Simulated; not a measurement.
Cell and atoms of molten Si40Ge8: The frame is taken from the liquid, at a set temperature of 1700 K (the stretch ran at a mean of 1665 K), run with the CHGNet potential and a short-range wall. The volume is set by the preparation, not predicted. It is a model cell: composition and starting density were chosen by hand, and all elements were melted together. Levels lie close to the Fermi energy in this frame, and no moments were tried. The stretch lasted under a few ps.

```
CELL_PARAMETERS angstrom
     10.11851     0.00000     0.00000
      0.00000    10.11851     0.00000
      0.00000     0.00000    10.11851
ATOMIC_POSITIONS crystal
  Si 0.43879 0.65832 0.98915
  Si 0.47426 0.63888 0.76150
  Si 0.85573 0.74316 0.94914
  Si 0.29012 0.48573 0.46861
  Si 0.74985 0.13478 0.71612
  Si 0.90255 0.53965 0.26923
  Si 0.76032 0.87289 0.34950
  Si 0.56190 0.90618 0.70757
  Si 0.96415 0.15345 0.60328
  Si 0.21843 0.89931 0.36277
  Si 0.54639 0.19976 0.61028
  Si 0.83446 0.67605 0.45189
  Si 0.09497 0.27510 0.43417
  Si 0.96212 0.39873 0.98193
  Si 0.81708 0.44695 0.60696
  Si 0.31344 0.00897 0.15100
  Si 0.97426 0.15930 0.86448
  Si 0.21577 0.18291 0.65430
  Si 0.00734 0.91020 0.62444
  Si 0.28445 0.20257 0.31574
  Si 0.85723 0.91936 0.78896
  Si 0.78349 0.93923 0.02909
  Si 0.78501 0.25653 0.92903
  Si 0.25117 0.70820 0.59594
  Si 0.57593 0.45570 0.06762
  Si 0.46673 0.82377 0.35158
  Si 0.34727 0.08705 0.48750
  Si 0.04426 0.50697 0.49016
  Si 0.02389 0.37321 0.74769
  Si 0.91904 0.75246 0.18739
  Si 0.88271 0.19058 0.41215
  Si 0.06637 0.66729 0.96685
  Si 0.97790 0.00511 0.15416
  Si 0.56918 0.00484 0.47903
  Si 0.67306 0.55027 0.27856
  Si 0.27122 0.69495 0.85850
  Si 0.24010 0.93297 0.72548
  Si 0.52577 0.63487 0.46918
  Si 0.60355 0.94204 0.19956
  Si 0.53068 0.17294 0.19896
  Ge 0.18443 0.73227 0.16871
  Ge 0.16919 0.26835 0.11597
  Ge 0.32543 0.36631 0.80198
  Ge 0.62409 0.38228 0.45140
  Ge 0.66252 0.47093 0.83560
  Ge 0.53074 0.14710 0.87996
  Ge 0.34797 0.43962 0.26452
  Ge 0.92763 0.27795 0.19337
```

Level of theory: PBE, scalar-relativistic without spin-orbit coupling (plane waves to 420 eV, PAW). Sampling: one k-point at (1/4, 1/4, 1/4); Fermi-Dirac width 0.1 eV; no spin polarisation. One k-point is coarse where levels lie close to the Fermi energy, as here: forces can move by some tenths of an eV/Å on a denser mesh.

Question: What static pressure (without the ions' kinetic part) does the frame have on this sampling and cutoff?

Answer: -1.92 GPa

Question: Give the forces on the atoms.

Answer: 
```csv
atom,Fx,Fy,Fz
Si1,1.57,-0.37,1.89
Si2,0.80,0.13,-1.47
Si3,-0.91,-1.43,-0.93
Si4,-0.25,0.96,2.78
Si5,-0.09,-0.54,0.19
Si6,1.01,-0.77,0.12
Si7,0.35,0.62,0.28
Si8,0.09,0.27,0.49
Si9,1.36,-0.91,2.80
Si10,0.99,-0.04,0.09
Si11,-0.24,0.59,0.11
Si12,-0.01,-0.22,1.12
Si13,0.41,0.50,0.24
Si14,0.97,1.44,-0.71
Si15,0.57,0.41,-0.02
Si16,-0.07,0.45,0.31
Si17,1.03,-1.16,-0.29
Si18,-0.26,0.16,0.35
Si19,1.13,0.01,-0.94
Si20,0.69,0.01,-1.21
Si21,-1.40,0.48,0.78
Si22,-0.29,1.44,0.30
Si23,-2.25,-0.11,0.51
Si24,0.25,0.01,0.08
Si25,-0.69,0.39,0.91
Si26,-1.22,0.32,0.21
Si27,0.27,-1.20,1.47
Si28,-0.60,-0.14,-0.07
Si29,0.25,0.29,-0.47
Si30,0.19,0.77,-0.20
Si31,-2.08,-0.06,-2.16
Si32,0.36,-1.03,-0.02
Si33,0.09,0.06,0.37
Si34,0.65,-1.01,-0.01
Si35,-0.72,-0.02,-0.35
Si36,-2.28,0.93,-1.34
Si37,0.00,-0.22,-0.48
Si38,-0.13,-0.59,-0.16
Si39,-0.23,0.51,-0.71
Si40,-0.68,-0.15,0.00
Ge41,0.10,0.15,0.20
Ge42,-0.05,-0.26,-1.10
Ge43,-0.32,-0.26,-0.18
Ge44,0.28,-0.43,0.17
Ge45,0.53,0.02,-0.21
Ge46,0.17,0.19,-0.22
Ge47,0.88,-0.20,-2.65
Ge48,-0.22,0.02,0.07
```
(forces in eV/Å)
